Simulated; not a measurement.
A run: TiO2 with a change (pressure 1.5 GPa); PBEsol, PAW, 420 eV (spin-orbit coupling left out).

Input:

Input:
```yaml
crystal:
  lattice:
    - [4.7733957027, 0, 0.0017280504]
    - [0, 4.8579436136, 0]
    - [-0.8703515866, 0, 4.9178093412]
  atoms:
    - { symbol: Ti, position: [0.2788326721, 0.445321522, 0.7133135877] }
    - { symbol: Ti, position: [0.7211673279, 0.554678478, 0.2866864123] }
    - { symbol: Ti, position: [0.7211673279, 0.945321522, 0.7866864123] }
    - { symbol: Ti, position: [0.2788326721, 0.054678478, 0.2133135877] }
    - { symbol: O, position: [0.4431629306, 0.7413287945, 0.9704360447] }
    - { symbol: O, position: [0.5568370694, 0.2586712055, 0.0295639553] }
    - { symbol: O, position: [0.5568370694, 0.2413287945, 0.5295639553] }
    - { symbol: O, position: [0.4431629306, 0.7586712055, 0.4704360447] }
    - { symbol: O, position: [0.0656817447, 0.3288269098, 0.3456453249] }
    - { symbol: O, position: [0.9343182553, 0.6711730902, 0.6543546751] }
    - { symbol: O, position: [0.9343182553, 0.8288269098, 0.1543546751] }
    - { symbol: O, position: [0.0656817447, 0.1711730902, 0.8456453249] }
basis: { ecutwfc: 420, ecutrho_ratio: 4, xc_grid: 2, fft_grid_basis: typed }
kpoints: { mp_grid: { grid: [6, 6, 6] } }
hamiltonian:
  xc: pbesol
  dispersion: none
  pseudopotentials: { kind: paw }
scf: { occupations: { method: fermi_dirac, width: 0.05 } }
relax: { f_tol: 0.01, max_steps: 60, cell: { stress_tol: 0.02, p_target: 1.5 } }
output: { forces: true, stress: true }
checkpoint: { write: state.ck, write_every: 1000 }
```

Output (explanatory and most iteration lines left out):

```
Relaxation: its limit of steps is 60 (relax.max_steps)
Pseudopotential: Ti, paw, valence charge 12
Pseudopotential: O, paw, valence charge 6
Crystal: 12 atoms, lattice volume = 114.046 Å³
Basis set: ecut = 420 eV, 2233 PW (Γ), exchange–correlation on 64×72×72 points (8 copies of the dense FFT grid, shifted against one another)
Bands: 60, of which v1, the nominal top of the filled ones, is band 48 counted from 1 (47 counted from 0)
Symmetry: 4 space group operations
Space group: P21/c (ITA 14), of the structure as read, at distance tolerance 4.8e-5 Å
k-points: 80 of 216
Functional: x = pbesol(κ = 0.804, μ = 0.12345679012345678), c = pbesol(β = 0.046)
SCF iter   1: F=—  HF=-14399.277202 eV  |F-HF|=—  |Δ(HF+E_count)|=         —  Δρ=2.49e-2  dr2=6.27e-1  ethr=1.77e-3  ⟨swp⟩=5.6  Hψ=18359  notcnv=0
SCF iter   2: F=—  HF=-14399.187647 eV  |F-HF|=—  |Δ(HF+E_count)|=   8.96e-2  Δρ=1.26e-2  dr2=1.57e-1  ethr=6.53e-4  ⟨swp⟩=2.1  Hψ=8606  notcnv=0  defer=307
SCF 1 converged in 9 iterations: F = -14399.159946 eV  dr2 = 1.80e-8
relax step   1: F+E_penalty+E_count = -14399.15994636 eV  Δ(F+E_penalty+E_count) = +0.000e0 eV  max|allowed force component| = 8.107e-4 eV/Å  Δτ_max = 0.0000 Å  P = +0.698 GPa  Ω = 114.046 Å³  (9 SCF iters, dr2 threshold 1.00e-7 eV, accepted)
[... steps on the carried basis left out ...]
relax step  10: F+E_penalty+E_count = -14399.15673143 eV  Δ(F+E_penalty+E_count) = +1.236e-4 eV  max|allowed force component| = 3.760e-4 eV/Å  Δτ_max = 0.0000 Å  P = +1.497 GPa  Ω = 113.587 Å³  stress off target by 3.71e-3 GPa  SCF on the basis re-selected at this cell (its energy is not comparable with the rows above)  (6 SCF iters)
SCF converged after 6 iterations
Free energy (F): -14399.156731 eV
Internal energy: -14399.156731 eV  (E = F + TS)
E sigma→0 (E₀):  -14399.156731 eV
Fermi energy:    11.680303 eV
--- Forces (eV/Å), atoms counted from 1 ---
  atom   1  Ti    -0.00005096     0.00022392     0.00019291
  atom   2  Ti     0.00005096    -0.00022392    -0.00019291
  atom   3  Ti     0.00005096     0.00022392    -0.00019291
  atom   4  Ti    -0.00005096    -0.00022392     0.00019291
  atom   5  O      0.00003432    -0.00005294     0.00013709
  atom   6  O     -0.00003432     0.00005294    -0.00013709
  atom   7  O     -0.00003432    -0.00005294    -0.00013709
  atom   8  O      0.00003432     0.00005294     0.00013709
  atom   9  O     -0.00037596     0.00010962    -0.00014239
  atom  10  O      0.00037596    -0.00010962     0.00014239
  atom  11  O      0.00037596     0.00010962     0.00014239
  atom  12  O     -0.00037596    -0.00010962    -0.00014239
--- Stress (GPa, compression-positive) ---
        1.497427       0.000000       0.000597
        0.000000       1.497829       0.000000
        0.000597       0.000000       1.496599
  P = ⅓ Tr σ = 1.4973 GPa (14.973 kbar)
--- Relaxed structure (8 steps of the walk, 8 accepted, 2 SCFs on fresh bases) ---
  cell:  # Å, volume = 113.5868 Å³
    - [4.765665695308601, 1.2004151340403538e-18, 0.0033214967557531555]
    - [1.221490594333219e-18, 4.854808916378986, 5.156563729082427e-19]
    - [-0.8672972419836119, 3.0316808260587565e-19, 4.908836283542804]
  atoms:
    - { symbol: Ti, position: [0.27905743544464345, 0.44561097497125335, 0.7130682366448711] }
    - { symbol: Ti, position: [0.7209425645553564, 0.5543890250287468, 0.286931763355129] }
    - { symbol: Ti, position: [0.7209425645553563, 0.9456109749712535, 0.786931763355129] }
    - { symbol: Ti, position: [0.2790574354446435, 0.05438902502874661, 0.21306823664487115] }
    - { symbol: O, position: [0.44253642470899757, 0.7412161470695301, 0.9714400084853604] }
    - { symbol: O, position: [0.5574635752910023, 0.25878385293046996, 0.02855999151464007] }
    - { symbol: O, position: [0.5574635752910024, 0.2412161470695301, 0.5285599915146402] }
    - { symbol: O, position: [0.44253642470899746, 0.75878385293047, 0.47144000848535994] }
    - { symbol: O, position: [0.06625312508222356, 0.3300712836477665, 0.3444106503286988] }
    - { symbol: O, position: [0.9337468749177763, 0.6699287163522335, 0.6555893496713013] }
    - { symbol: O, position: [0.9337468749177763, 0.8300712836477668, 0.15558934967130134] }
    - { symbol: O, position: [0.06625312508222359, 0.16992871635223353, 0.8444106503286988] }
```

Load acts through the strain it causes; cell and atoms are relaxed under it. Whether these cells are dynamically stable was not tested. All final runs are without spin polarisation. The cell was made from TiO2 (space group P2_1/c, No. 14) by this change: pressure 1.5 GPa. This is not the structure that TiO2 has at room temperature and ambient pressure.
